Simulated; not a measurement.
Here is the system:

Host crystal: alpha cristobalite, with a band gap (PBE, scalar-relativistic without spin-orbit coupling).

End structure of CH4 on the (101) surface of alpha cristobalite (a metastable polymorph) (every outer O closed by H; a constructed slab, bottom: O), one in a cell of 44 Å², started at the site 'top H #2':

```xyz
35
Lattice="5.0830 0.0000 0.0000 0.0000 8.7310 0.0000 0.0000 0.0000 29.0000" Properties=species:S:1:pos:R:3 pbc="T T T"
O      4.2710     1.4910    10.4466
O      0.9755     3.9965    10.4583
Si     4.0535     0.7948    11.9078
O      4.2018     7.9031    11.7427
Si     1.3863     4.7029    11.8996
O      2.5418     1.0563    12.4570
O      2.6709     5.6861    11.6953
O      0.1114     5.5418    12.4230
O      5.0913     1.4276    13.0032
Si     3.8761     6.4819    12.4676
O      1.7076     3.5381    12.9959
Si     1.5151     1.9488    13.3363
O      3.4583     6.7535    14.0110
O      1.8200     1.7240    14.9120
Si     3.3014     6.5345    15.6008
O      3.5608     4.9671    15.9425
Si     1.3483     2.0049    16.4436
O      1.7886     6.9648    16.0075
O      2.5201     2.8295    17.2192
O     -0.0293     2.8601    16.4383
O      4.3232     7.5355    16.3860
Si     3.8402     3.7736    17.0303
O      1.1116     0.5599    17.1815
Si     0.7367     7.7169    16.9916
O      4.1811     4.4143    18.4918
O      0.6541     6.9397    18.4452
H      4.8433     2.2818    10.4111
H      1.7093     3.8264     9.8477
H      4.7632     5.2026    18.5095
H      1.4295     6.9190    19.0273
C      7.0553     5.5291    21.0834
H      7.6291     5.1582    20.2262
H      7.1234     6.6223    21.1556
H      6.0064     5.2285    20.9900
H      7.4751     5.0991    21.9993
```

Model: 35-atom slab, 9.2 Å thick at the start with caps and adatoms under the adsorbate (thin: gaps and levels are the slab's own), 4x3x1 mesh, Fermi-Dirac 0.01 eV, dipole correction, 15 atoms held, the rest relaxed; no symmetry held; no spin, no spin-orbit, no U. At the end no host atom lies within bonding distance. In D3-corrected PBE this state lies 0.04 eV over the lowest of the starts that converged ('top H').

A negative adsorption energy means that the adsorbate is more stable on the surface than in its reference.

### Question
Estimate the gap of the slab on its k-mesh that the program with PBE with D3(BJ) dispersion returns for this input.

### Answer
5.51 eV

### Question
Give the adsorption energy against CH4(g) at the level PBE with D3(BJ) dispersion.

### Answer
-0.15 eV

### Question
Give the change of the step from the bottom to the top vacuum level, against the clean slab at the level PBE with D3(BJ) dispersion.

### Answer
-0.16 eV

### Question
What is the computed highest filled level below the top vacuum level (PBE with D3(BJ) dispersion)?

### Answer
7.46 eV
